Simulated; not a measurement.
Start from KF in the rock salt structure (space group Fm-3m, No. 225).

```yaml
crystal:
  lattice:
    - [0.00000, 2.71037, 2.71037]
    - [2.71037, 0.00000, 2.71037]
    - [2.71037, 2.71037, 0.00000]
  atoms:
    - { symbol: K, position: [0.00000, 0.00000, 0.00000] }
    - { symbol: F, position: [0.50000, 0.50000, 0.50000] }
```

Method: PBE (PAW; 420 eV plane waves; scalar-relativistic without spin-orbit coupling).

Base values:

The electron mass comes out as 0.55 mₑ (at Γ) and the gap character is direct at Γ.

Perturbation: a hydrostatic pressure of 7.5 GPa.

Problem. What does the calculation give for the electron mass after the change?

Solution. The electron mass goes from 0.55 mₑ (at Γ) to 0.53 mₑ (at Γ).

Problem. What does the calculation give for the gap character after the change?

Solution. The gap character stays direct at Γ.

Load acts through the strain it causes; cell and atoms are relaxed under it. Effective masses come from finite differences of ±0.01 Å⁻¹. Whether these cells are dynamically stable was not tested. Competing high-pressure phases were not computed.
